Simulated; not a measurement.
# Migration barriers: interstitial Na in rhombohedral GeTe, charge state +1

Consider interstitial Na in rhombohedral GeTe, charge state +1. Method: PBE, PAW (plane waves to 420 eV).

Settings: 54 host sites, the relaxed PBE lattice, one k-point at (0.125, 0.250, 0.250), smearing 0.01 eV, spin-restricted, no image-charge correction. No zero-point or tunnelling terms. Spin-orbit coupling is left out. The charge state is imposed; whether it is stable for some Fermi level was not computed. Sites that were not tried may lie lower.

Barriers: single points on a 2×2×2 k-point mesh shifted by half a step along c at the bands' geometries (they differ from the bands' own by up to 0.09 eV, and are uncertain by about as much).

```
Route                                       Start site over the lowest site run (eV)  Hop (Å)  Forward barrier (eV)  Backward barrier (eV)                                                                 Neighbours at the start                                      Neighbours at the saddle  Saddle order  Forward, on the band's own sampling (eV)
------------------------------------------  ----------------------------------------  -------  --------------------  ---------------------  --------------------------------------------------------------------------------------  ------------------------------------------------------------  ------------  ----------------------------------------
a concerted move, in which Na travels most                                      0.15     3.22                  0.59                   0.75  Ge at 2.82, Ge at 2.86, Ge at 2.89, Ge at 3.20; Te at 2.85, 2 Te at 2.89, Te at 2.93 Å  Ge at 2.64, Ge at 2.84; Te at 2.67, Te at 2.69, Te at 3.35 Å   not checked                                      0.68
a concerted move, in which Na travels most                                      0.15     3.14                  0.60                   0.75  Ge at 2.82, Ge at 2.86, Ge at 2.89, Ge at 3.20; Te at 2.85, 2 Te at 2.89, Te at 2.93 Å            Ge at 2.68, Ge at 2.86; 2 Te at 2.69, Te at 3.38 Å   not checked                                      0.58
```

Paths come from CI-NEB runs.   A further band (a concerted move, in which Na travels most, 4.22 Å) gave 0.62 eV forward on its own sampling, 0.62 eV above the lowest site run, but a shoulder points to a second hump between its images, so it is not taken as a result.
